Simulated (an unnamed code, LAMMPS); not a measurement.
Bulk modulus B0 of CsCl-type CoAl: levels of theory against measurement

Reference value: 162 GPa (measured, room temperature, no zero-point or thermal correction; as tabulated in Yamada et al. (2019), arXiv:1910.09660).

```json
[
 {"level (code)": "MEAM MoCoNiVFeAlCr_2nn.meam (LAMMPS)", "value (GPa)": "162", "cell (Å³/atom)": "11.70", "difference (%)": "0.0"},
 {"level (code)": "PBE (unnamed code)", "value (GPa)": "179", "cell (Å³/atom)": "11.60", "difference (%)": "+10.5"},
 {"level (code)": "rVV10 (unnamed code)", "value (GPa)": "179", "cell (Å³/atom)": "11.67", "difference (%)": "+10.5"},
 {"level (code)": "B3LYP (VWN-RPA form) (unnamed code)", "value (GPa)": "189", "cell (Å³/atom)": "11.37", "difference (%)": "+16.7"},
 {"level (code)": "Hartree–Fock (unnamed code)", "value (GPa)": "175", "cell (Å³/atom)": "11.51", "difference (%)": "+8.0"}
]
```

Leaving aside MEAM MoCoNiVFeAlCr_2nn.meam (doubt noted below): Closest of the ranked levels: Hartree–Fock (+8.0 %). Among them B3LYP (VWN-RPA form) (+16.7 %) misses by most. All 4 levels lie above the reference.

The reference isn't brought to a static lattice, while the calculations are for one, so the differences are not the levels' errors alone. A static lattice is as a rule stiffer than a warm one, by over a tenth in soft solids. The crystal itself was run without spin with PBE, rVV10, B3LYP (VWN-RPA form), Hartree–Fock; a magnetic state was not tried in these runs. MEAM MoCoNiVFeAlCr_2nn.meam: the potential file covers more elements than this solid holds. B3LYP (VWN-RPA form) and Hartree–Fock: the runs have no spin polarisation, so they can have missed a magnetic state. Hartree–Fock also opens a gap of about 3.1 eV, where PBE gives a metal, so its closeness in B0 doesn't show that it describes CoAl well. Each level is taken at its own relaxed cell. Cutoffs and k meshes differ between the levels. The unnamed code's density-functional and Hartree–Fock values are scalar-relativistic unless marked +SOC, with PAW data made under PBE.

Empirical potentials (MEAM MoCoNiVFeAlCr_2nn.meam) are fitted to chosen data: where that held the value shown, agreement is built in, and what lay outside the fit can be far off.

Differences are worked out from the printed values.

The unnamed code is a program for electronic structure.
